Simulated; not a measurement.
# F on the O site (F_O) in beta Ga2O3

Computed with PBE, PAW (plane waves to 420 eV). Cell: 160 sites, 1×4×2 repeats of a cell of 20 atoms; final energies on a Γ-point mesh. Site at the start: the O(1) site. Energies of charged states are corrected for periodic images (point charge plus alignment at distant sites). Dielectric constants: PBE linear response of the host. Host gap at this level: 2.00 eV. Zone-centre sampling of a cell this small can put levels off by half an eV or more. Levels are measured in PBE's own, too narrow, gap. Spin–orbit coupling is left out. Each state is the lowest found from its start.

Charges with a result: +1, 0, −1. Others weren't obtained, and one of them could lie lower, also by skipping a charge.

```tsv
charge	moment (μB)	point group	largest move off a lattice site (Å)	image correction with alignment (eV)
+1	not spin-polarised	Cs	0.21	0.13
0*	quenched	–	0.21	–
−1*	not spin-polarised	Cs	0.21	–
```

* At this level the carrier isn't localised at the defect: at charge 0 electrons occupy the conduction band; at charge −1 electrons occupy the conduction band. Such a state is shallow or no state of the defect, and this cell gives it no level.

Point groups are those of the whole cell at tolerances of 0.03 and 0.1 Å ("near" where only the looser one holds); none is given for unsettled states.

Starting moments that weren't kept: charge 0 began with 1 μB and ended with 0.0.

Not the lowest form: the same atoms on another site or from another start ended lower, by 0.36 eV at charge +1.

Flagged in the runs: a host whose relaxation on this sampling wasn't shown to rest, zone-centre sampling.
